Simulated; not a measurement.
# CsPbCl3: element substitutions

The reference is CsPbCl₃ in the cubic perovskite structure (space group Pm-3m, No. 221; a = 5.6188 Å).

Each row replaces one element on all its sites; cell and atoms are relaxed.

Levels (PAW, earlier PAW set): PBEsol (420 eV, no spin-orbit coupling); r2SCAN (500 eV, no spin-orbit coupling).

Pressures by level, all at the geometries relaxed with PBEsol:

| case | PBEsol | r2SCAN |
|---|---|---|
| base | 0.0 GPa | 0.8 GPa |
| Pb → W | 0.0 GPa | 5.5 GPa |
| Cs → Sr | 0.0 GPa | 1.0 GPa |

CsWCl3 was run with one W per cell, which allows only ferromagnetic order between the W atoms; other magnetic orders were not ruled out. Single points use the geometry relaxed with PBEsol. Their cutoffs differ, which shifts pressures a little. No phonon test of stability was made. As relaxed here, CsWCl3 and SrPbCl3 are hypothetical phases, not in the database extracts checked. No Hubbard U is applied, and correlation can decide whether such a compound is a metal. Spin-polarised in the final run: PBEsol CsWCl3 and r2SCAN CsWCl3; the other runs are not. An odd electron count without spin: SrPbCl3. Many cubic perovskites are stable only at high temperature; tilts and polar distortions were not tested. This is not the structure that CsPbCl3 has at room temperature and ambient pressure.
